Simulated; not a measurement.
The starting structures come from a database of crystals and need not be the phases stable at ambient conditions.

Consider the following.

```xyz
4
Lattice="1.5089 0.8712 5.6889 -1.5089 0.8712 5.6889 0.0000 -1.7423 5.6889" Properties=species:S:1:pos:R:3 pbc="T T T"
Cu     0.0000     0.0000     0.0000
O      0.0000     0.0000     1.8418
O      0.0000     0.0000    15.2250
Cr     0.0000     0.0000     8.5334
```

Space group of this cell: R-3m. The cell was relaxed by PBE-D3(BJ); by PBEsol+U its mean pressure is -3.6 GPa.

Signs of the converged moments (0: under 0.4 μB), in the order of the atoms: 0 0 0 +.

Imposed collinear ferromagnetic reference state. Couplings at constrained moments on a 10×10×10 mesh, U_eff Cr 4.70 eV. Fermi-Dirac width 0.05 eV. Tables hold the largest couplings alone.

J is given for unit vectors with both (i,j) and (j,i) in the sum; positive is ferromagnetic.

Question: Compute, with PBEsol+U, the site moments and the largest exchange couplings.

Answer: Moments (μB, in spheres of 0.41 times each site's shortest bond): Cr4 2.55.

```
site  partner  distance (Å)  neighbours  J (meV)
----  -------  ------------  ----------  -------
Cr4       Cr4          3.02           6     1.99
Cr4       Cr4          5.23           6     0.06
Cr4       Cr4          6.04           6    -0.11
```
